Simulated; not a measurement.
# Cs2AgBiBr6, response to strain

Take Cs₂AgBiBr₆ (space group Fm-3m, No. 225; a = 11.479 Å) as the base. Axes: x, y, z lie along the cube axes.

Strains are applied to the cell and any free atomic positions relax; under biaxial strain the out-of-plane vector relaxes too.

All numbers come from PBE, no SOC.

```tsv
biaxial strain, plane normal [111], relaxed out of plane (%)	out-of-plane strain (%)
-2.5	2.82
-1.88	?
-1.25	1.38
-0.63	0.68
0	0.00
```

Fit ε⊥ = −νε + γε² (strains in %) to the rows shown and predict the withheld row.

Least squares on the printed values gives ν = 1.07 (the biaxial Poisson response) and γ = 0.022 (largest residual 0.01 %); this predicts 2.10 %, and the run gives 2.11 %, in agreement.

Stability against distortions was not tested.
